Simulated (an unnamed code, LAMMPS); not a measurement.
Σ99 (1 1 14) [1-10] symmetric tilt, annealed from start 1, in Al (fcc). Cell 40.21 × 17.15 × 26.24 Å, Al1068, 1068 atoms. Prepared with LAMMPS with Mendelev's EAM (Al_mm.eam.fs): 40 ps at 600 K, cooling over 40 ps and minimisation with the cell free along the normal, at the potential's lattice parameter; then scaled to the PBE one. 

Basis: localised support functions (accuracy medium) on a full density matrix. k-points: zone centre alone; occupations: Fermi-Dirac, 0.10 eV; spin polarisation not allowed. Scalar-relativistic, no spin-orbit coupling.

Estimate the bonding that the unnamed code with PBE, support functions at accuracy medium on the grid of 420 eV returns for this input.


coordination (neighbours within 3.395 Å): 2.2 % 10-fold, 7.9 % 11-fold, 88.8 % 12-fold, 1.1 % 13-fold
Al-Al bonds, mean ± spread: 2.880 ± 0.064 Å
pressure: -1.05 GPa
